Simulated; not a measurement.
Seebeck coefficient (μV/K, mean over directions) of an n-type hypothetical litharge-type SnSe monolayer (P4/nmm, not the known puckered orthorhombic phase) against carrier density, PBEsol, rigid bands. Computed gap 1.07 eV; densities at which minority carriers matter at this gap, or further valleys turn the trend, are left out. Conductivity mass 0.94 mₑ (harmonic mean over directions), N_c = 7.7e13 cm⁻² at 300 K.

| electron density | 300 K | 500 K |
|---|---|---|
| 1.9e10 cm⁻² | ___ | -876 |
| 1.9e11 cm⁻² | ___ | -678 |
| 5.6e11 cm⁻² | -559 | -583 |
| 1.9e12 cm⁻² | -455 | ___ |
| 5.6e12 cm⁻² | -359 | -384 |
| 1.9e13 cm⁻² | -253 | -278 |
| 5.6e13 cm⁻² | -153 | -179 |
| 1.9e14 cm⁻² | -41 | -62 |

Task: Fill in the missing entries.

Result: 
- 1.9e10 cm⁻², 300 K: -852
- 1.9e11 cm⁻², 300 K: -653
- 1.9e12 cm⁻², 500 K: -479

Rigid bands with a gap fixed in temperature, one relaxation time for all states, no polarons or phonon drag, and whether or not such doping can be reached. Spin-orbit coupling is left out.
